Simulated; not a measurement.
**BeTe: point defects**

Base system: a 24-atom supercell of BeTe in the zinc blende structure (space group F-43m, No. 216) at its relaxed geometry.

```
BeTe
1.0
    0.00000     5.60441     5.60441
    5.60441    -5.60441     5.60441
    5.60441     5.60441     0.00000
Te Be
12 12
Direct
  0.50000   0.25000   0.50000
  0.50000   0.25000   0.00000
  0.66667   0.58333   0.66667
  0.66667   0.58333   0.16667
  0.83333   0.91667   0.83333
  0.83333   0.91667   0.33333
  0.00000   0.25000   0.50000
  0.00000   0.25000   0.00000
  0.16667   0.58333   0.66667
  0.16667   0.58333   0.16667
  0.33333   0.91667   0.83333
  0.33333   0.91667   0.33333
  0.00000   0.00000   0.00000
  0.00000   0.00000   0.50000
  0.16667   0.33333   0.16667
  0.16667   0.33333   0.66667
  0.33333   0.66667   0.33333
  0.33333   0.66667   0.83333
  0.50000   0.00000   0.00000
  0.50000   0.00000   0.50000
  0.66667   0.33333   0.16667
  0.66667   0.33333   0.66667
  0.83333   0.66667   0.33333
  0.83333   0.66667   0.83333
```

One neutral defect a cell, atoms relaxed at fixed cell.

Method: PBEsol/PAW, without spin-orbit coupling.

```csv
variant,gap of the supercell,largest displacement of a host atom from its site in the perfect cell,total moment of the cell,pressure
perfect supercell,1.84 eV,–,–,0.0 GPa
Cd on a Te site,zero,___,0.9 μB,0.0 GPa
"Ba on a Be site, symmetric start",1.06 eV,1.30 Å,0.0 μB,5.1 GPa
"Be interstitial (started 2.29 Å from the nearest host atom), symmetric start",zero,0.17 Å,0.0 μB,0.9 GPa
"Te on a Be site (antisite), symmetric start",zero,0.49 Å,0.0 μB,3.9 GPa
```

### Question
One entry is withheld; estimate it.

### Answer

- Cd on a Te site, largest displacement of a host atom from its site in the perfect cell: 0.13 Å

The magnetic state is the one reached from the starting moments; the real material's order can differ, and small cells can't hold many antiferromagnetic ones. In so small a cell the defect repeats every few ångströms: this is an ordered compound, not a dilute defect. The mesh was chosen for an insulator and is coarse for the three gapless cases, so the fractional moment with Cd on a Te site is rough and may change on a denser mesh. Defects with a symmetric start kept the site's symmetry and may sit on a saddle; the others started slightly shaken. With Te present, leaving out spin-orbit coupling can change the band edges. Seeded moments were not kept for Ba on a Be site, Be interstitial (started 2.29 Å from the nearest host atom) and Te on a Be site (antisite). Gaps under 0.05 eV are given as zero.
